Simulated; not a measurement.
Start of a relaxation of (GaN)2/(VN)4 rock salt (001) superlattice on VN (GaN held in this type, which need not be the stable form):

```
CELL_PARAMETERS angstrom
      2.90951     0.00000     0.00000
      0.00000     2.90951     0.00000
      0.00000     0.00000    12.59946
ATOMIC_POSITIONS crystal
  Ga 0.00000 0.00000 0.00000
  N  0.50000 0.50000 0.00000
  Ga 0.50000 0.50000 0.17295
  N  0.00000 0.00000 0.17295
  V  0.00000 0.00000 0.34119
  N  0.50000 0.50000 0.34119
  V  0.50000 0.50000 0.50471
  N  0.00000 0.00000 0.50471
  V  0.00000 0.00000 0.66824
  N  0.50000 0.50000 0.66824
  V  0.50000 0.50000 0.83176
  N  0.00000 0.00000 0.83176
```

Level of theory: PBE (plane waves to 420 eV, PAW). Scalar-relativistic, without spin–orbit coupling; the runs are not spin-polarised. Its k-point mesh 13×13×3, Fermi–Dirac width 0.05 eV.

Held fixed: cell quantities a, b, angles; free forces relaxed under 0.02 eV/Å.

What does it relax into, and how much energy is released?

The energy falls by 0.645 eV, and the end has space group P4/nmm, which the start had and the run cannot lower.

```
CELL_PARAMETERS angstrom
      2.90951     0.00000     0.00000
      0.00000     2.90951     0.00000
      0.00000     0.00000    12.95924
ATOMIC_POSITIONS crystal
  Ga 0.00000 0.00000 0.00204
  N  0.50000 0.50000 0.99950
  Ga 0.50000 0.50000 0.17091
  N  0.00000 0.00000 0.17345
  V  0.00000 0.00000 0.35371
  N  0.50000 0.50000 0.33699
  V  0.50000 0.50000 0.49527
  N  0.00000 0.00000 0.51015
  V  0.00000 0.00000 0.67768
  N  0.50000 0.50000 0.66280
  V  0.50000 0.50000 0.81923
  N  0.00000 0.00000 0.83595
```
